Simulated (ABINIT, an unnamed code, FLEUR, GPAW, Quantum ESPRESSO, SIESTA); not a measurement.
MgB₂ (P1, 3 atoms in the cell) computed with different codes at matched settings

Self-consistent single point, at a second geometry (atoms moved at random). First geometry:

```xyz
3
Lattice="1.5450 -2.6760 0.0000 1.5450 2.6760 0.0000 0.0000 0.0000 3.5200" Properties=species:S:1:pos:R:3 pbc="T T T"
Mg     0.0000     0.0000     0.0000
B      1.5450     0.8920     1.7600
B      1.5450    -0.8920     1.7600
```

Second geometry:
```yaml
crystal:
  lattice:
    - [1.54500, -2.67602, 0.00000]
    - [1.54500, 2.67602, 0.00000]
    - [0.00000, 0.00000, 3.52000]
  atoms:
    - { symbol: Mg, position: [0.00550, 0.00409, 0.00086] }
    - { symbol: B, position: [0.32328, 0.65248, 0.49616] }
    - { symbol: B, position: [0.67122, 0.34343, 0.50297] }
```

Shared settings, as the unnamed code writes them: kpoints.mp_grid.grid = 12 12 9; scf.occupations.method = fermi_dirac; scf.occupations.width = 0.05 eV. Potentials and cutoffs stand in the table.

```csv
code,model,ΔF from the first geometry (meV/atom),pressure (GPa),largest force (eV/Å),cutoff
Quantum ESPRESSO,"PBE, SSSP 1.1.2 efficiency (PBE) pseudopotentials",5.2,-1.53,0.447,40 Ry
GPAW,"PBE, GPAW PAW datasets PBE (gpaw-data 1.0.1)",5.3,–,0.454,950 eV
FLEUR,"PBE, all-electron FLAPW (FLEUR), scalar-relativistic valence",5.4,–,–,Kmax 4.5 1/bohr
unnamed code,"PBE, default PAW files",5.3,-1.30,0.453,default
SIESTA,"GGA PBE, numerical atomic orbitals DZP, PseudoDojo PBE standard norm-conserving potentials (rewritten from UPF to PSML)",6.8,4.00,–,grid 350 Ry
ABINIT,"PBE, norm-conserving pseudopotentials (PseudoDojo nc-sr-05 PBE standard)",5.3,-1.15,0.457,42 Ha
```

Size of the force on each atom (eV/Å): Sizes of forces hide their directions.

```csv
code,Mg1,B2,B3
Quantum ESPRESSO,0.109,0.447,0.354
GPAW,0.109,0.454,0.361
unnamed code,0.109,0.453,0.360
ABINIT,0.115,0.457,0.359
```

A dash marks a value that a program does not give, or that is left out as unsure.

The spread over the programs that give each value: ΔF from the first geometry within 1.6 meV/atom; pressure within 5.53 GPa; largest force within 0.010 eV/Å.

SIESTA uses small atom-centred bases, whose incompleteness enters pressures, forces and empty levels differently from a plane-wave cutoff. FLEUR treats all electrons, but the usual bases taken here (sphere radii, linearisation, local orbitals, empty states) were not tested for convergence, so the values are no reference for the others. The unnamed code's pressure is given at a fixed set of plane waves, as the other plane-wave codes print theirs; with its correction for the finite basis it is -1.12 GPa. The pressure of GPAW is left out: its cutoff lies under the one at which its stress was checked. In the pressure, SIESTA (by 5.30) lies more than 1 GPa from the median of the plane-wave programs.

The starting cell has typed, rounded lattice constants, without a prior relaxation at this level. For this run, on top of that: atoms moved at random.

Left out of this page: CP2K (unsound by tests on forces, stress, charge or solver warnings).

Keys are those of the unnamed code.
